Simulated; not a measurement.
Cost and result by functional for the adsorption energy of CO on the 1x1 (0001) surface of hexagonal WC (cut with top plane W), one in a 2x2 cell, started at the site 'top W', in the program (plane waves, PAW). Single points on the PBE structure, on one kind of machine; costs are rough ratios of the slab run's core time (references not counted) to the cheapest single point. r2SCAN's cost holds its higher cutoff (500 against 420 eV). The yardstick is r2SCAN, the highest level run here, not a measurement.

Slab: 30 atoms, 8.4 Å thick at the start under the adsorbate (thin: gaps and levels are the slab's own); k 6x6x1, smearing 0.1 eV, dipole-corrected; 12 atoms held, the rest relaxed; start symmetry kept, larger cells not searched; no spin, no spin-orbit, no U, no dispersion correction. At the end it is bonded to W. In PBE it is, or lies within 0.03 eV of, the lowest of the starts that converged. These notes are the PBE run's. Adsorption energies are against CO(g). A negative adsorption energy means that the adsorbate is more stable on the surface than in its reference.

```json
[
 {"functional": "RPBE", "relative cost": "1", "adsorption energy (eV)": "-1.51", "less r2SCAN (eV)": "0.33"},
 {"functional": "r2SCAN", "relative cost": "2", "adsorption energy (eV)": "-1.84", "less r2SCAN (eV)": "0.00"},
 {"functional": "PBE (the relaxed run's value)", "relative cost": "–", "adsorption energy (eV)": "-1.78", "less r2SCAN (eV)": "0.06"}
]
```

Of the other levels, PBE lies closest to r2SCAN (0.06 eV) and RPBE furthest (0.33 eV). Differences are of unrounded values. Closeness to the yardstick is no proof of accuracy.

The program is a code for electronic structure.
